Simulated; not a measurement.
**TiB2: strain along the normal**

TiB2 (AlB2 type, P6/mmm, 8.175 Å³/atom at rest, c along z) under an equal strain ε in the (0001) plane with the normal axis free, as in a coherent film. LDA in a plane-wave DFT program (PAW, default set), 420 eV, 13×13×10 Γ-centred mesh, Fermi-Dirac smearing 0.05 eV; ions are relaxed within the symmetry of each cell.

Here s stands for strain and y for normal strain.

```csv
strain (%),normal strain (%)
-1.50,0.74
-1.00,0.50
-0.50,0.25
0.00,0.00
0.50,-0.25
1.00,-0.50
1.50,-0.73
3.00,?
```

Task: Fit y against s with a straight line, and predict the withheld value at s = 3.00.

Result: Means: s 0, y 0.001. About the means, the sum of products is -3.4550 and the sum of squares of s is 7.0000; the slope is their ratio. Least squares gives y = 0.001 - 0.4936·s. Residuals (row less fit): -0.001, 0.005, 0.002, -0.001, -0.004, -0.007, 0.009; standard error 0.006 (degrees of freedom: 5). The slope, -0.49, is the elastic response of the normal axis, −2C13/C33. At the withheld row, y = 0.001 - 0.4936 × 3.0 = -1.480%. The calculation gives -1.38%, 0.100% above the prediction (4.7 % of the range of y in the table). The row lies outside the fitted rows, so this is an extrapolation. From the scatter of the fitted rows alone, a prediction at this place has a standard error of 0.010%, so the miss is 10.0 times that.

One order more, fitted to all 13 runs of the series, follows each within 0.02, so the miss comes mostly from a smooth bend of the curve, which a straight line through the rows near zero can't show. In a metal these values are sensitive to mesh and smearing; energies are taken to zero smearing, stresses follow the free energy. Rows are the converged runs of the series near zero and its far end; series whose fitted rows scatter by over a few per cent of the range, as at a crossing or softening among them, aren't shown in this form. Most that stay on the fit to the last digits aren't either.
